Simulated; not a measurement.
```yaml
crystal:
  lattice:
    - [0.00000, 2.10081, 2.10081]
    - [2.10081, 0.00000, 2.10081]
    - [2.10081, 2.10081, 0.00000]
  atoms:
    - { symbol: P, position: [0.75000, 0.75000, 0.75000] }
    - { symbol: B, position: [0.00000, 0.00000, 0.00000] }
```

No spin polarisation.

Calculations: plane-wave PAW DFT at the PBE level (unnamed code 420 eV), no spin-orbit coupling, earlier PAW set. k-mesh 12×12×12 (Γ-centred); smearing 0.05 eV (Fermi–Dirac).

**Question.** Predict the gap character.

**Answer.** Indirect, Γ → X.

**Question.** Estimate the hole mass (degenerate bands, along [100]).

**Answer.** 0.24, 0.24, 0.47 mₑ (at Γ).

Load acts through the strain it causes; cell and atoms are relaxed under it. Effective masses come from finite differences of ±0.01 Å⁻¹. No phonon test of stability was made. No other phases were tried under pressure. The cell was made from BP in the zinc blende structure (space group F-43m, No. 216) by this change: pressure 60 GPa.
